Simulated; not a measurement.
Ti, response to strain

Take Ti in the hcp (Mg type) structure (space group P6_3/mmc, No. 194; a = 2.9398 Å, c = 4.6540 Å; relaxed with 0.1 eV smearing) as the base. Axes: x lies along a and z along c of the hexagonal cell.

Strains are applied to the cell and any free atomic positions relax.

Level of theory: DFT with PBE, PAW potentials and a 420 eV plane-wave cutoff, without spin-orbit coupling.

Notes on the quantities. energy relative to the base: free energy F; pressure: mean of the normal stresses, compression positive.

```
change                          energy relative to the base  pressure  volume per atom         space group
------------------------------  ---------------------------  --------  ---------------  ------------------
base                                             0 meV/atom   0.0 GPa         17.42 Å³  P6_3/mmc (No. 194)
isotropic strain −4.10 %                      +102 meV/atom  17.4 GPa         15.36 Å³  P6_3/mmc (No. 194)
uniaxial strain ε_xx = −0.26 %                +0.1 meV/atom   0.3 GPa         17.37 Å³       Cmcm (No. 63)
uniaxial strain ε_yy = −2.28 %                +4.8 meV/atom   2.6 GPa         17.02 Å³       Cmcm (No. 63)
```

No phonon test of stability was made. All final runs are without spin polarisation.
